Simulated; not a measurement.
Here is the system:

Host crystal: W2C, a metal or without a clear band gap (PBE).

End structure of Cl on the 1x1 (0001) surface of W2C (cut with top plane 3 W), one in a 1x1 cell, started at the site 'bridge W-W (span 2.9 Å)':

```yaml
crystal:
  lattice:
    - [5.24244, 0.00000, 0.00000]
    - [-2.62122, 4.54009, 0.00000]
    - [0.00000, 0.00000, 26.50000]
  atoms:
    - { symbol: W, position: [0.00000, 0.68516, 0.36822] }
    - { symbol: W, position: [0.31484, 0.31484, 0.36822] }
    - { symbol: W, position: [0.68516, 0.00000, 0.36822] }
    - { symbol: C, position: [0.33333, 0.66667, 0.40871] }
    - { symbol: C, position: [0.66667, 0.33333, 0.40871] }
    - { symbol: W, position: [0.00000, 0.33102, 0.45508] }
    - { symbol: W, position: [0.33102, 0.00000, 0.45508] }
    - { symbol: W, position: [0.66898, 0.66898, 0.45508] }
    - { symbol: C, position: [0.00000, 0.00002, 0.49975] }
    - { symbol: W, position: [0.00000, 0.66969, 0.54498] }
    - { symbol: W, position: [0.33035, 0.33043, 0.54497] }
    - { symbol: W, position: [0.66965, 0.00008, 0.54497] }
    - { symbol: C, position: [0.33334, 0.66677, 0.59118] }
    - { symbol: C, position: [0.66666, 0.33343, 0.59118] }
    - { symbol: W, position: [0.00000, 0.31446, 0.63192] }
    - { symbol: W, position: [0.31430, 0.00010, 0.63191] }
    - { symbol: W, position: [0.68570, 0.68580, 0.63191] }
    - { symbol: Cl, position: [0.00000, 0.00009, 0.70390] }
```

Slab: 18 atoms, 7.0 Å thick at the start under the adsorbate (thin: gaps and levels are the slab's own); k 6x6x1, smearing 0.1 eV, dipole-corrected; 8 atoms held, the rest relaxed; start symmetry kept, larger cells not searched; no spin, no spin-orbit, no U, no dispersion correction. At the end it is bonded to 3 W. In PBE it is, or lies within 0.03 eV of, the lowest of the starts that converged.

A negative adsorption energy means that the adsorbate is more stable on the surface than in its reference.

**Question.** Predict the adsorption energy against ½ Cl2(g) from PBE.

**Answer.** -3.03 eV

**Question.** Give the change of the work function, against the clean slab, at the level PBE.

**Answer.** -0.65 eV

**Question.** Give the work function of the top face at the level PBE.

**Answer.** 4.30 eV
